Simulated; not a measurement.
Band offset of AlAs/GaAs (001) on Ge by the potential line-up, from a (001) superlattice of 6 double layers of AlAs and 6 of GaAs (both in the zinc blende type), in-plane lattice that of Ge; the cell holds Al6As12Ga6. Offsets are the edge of GaAs less that of AlAs.

Levels used, each named beside its values: PBE (plane waves to 420 eV, PAW); HSE06 (plane waves to 420 eV, PAW); HSE06 with spin-orbit coupling (plane waves to 420 eV, PAW). Geometries and values that name no level are of the first. Values not marked SOC have no spin–orbit coupling; PBE gaps are too small against experiment. Its k-point mesh 8×8×1, Fermi–Dirac width 0.01 eV. HSE06 ran on meshes of its own (4×4×1, 5×5×4, 4×4×3); its edges and gaps are taken over the mesh and over extra points off it, mostly where PBE has its edges.

```tsv
quantity (eV)	AlAs	GaAs
valence edge over the bulk's mean potential (HSE06)	0.616	1.196
conduction edge over the same (HSE06)	2.675	2.136
```

In the superlattice the mean electrostatic potential energy in GaAs lies -0.098 eV against that in AlAs (PBE).

Problem. Work out the offsets and the type of alignment.

Solution. Valence: 1.196 − (0.616) + (-0.098) = +0.48 eV. Conduction: 2.136 − (2.675) + (-0.098) = -0.64 eV. The junction is type I (straddling).
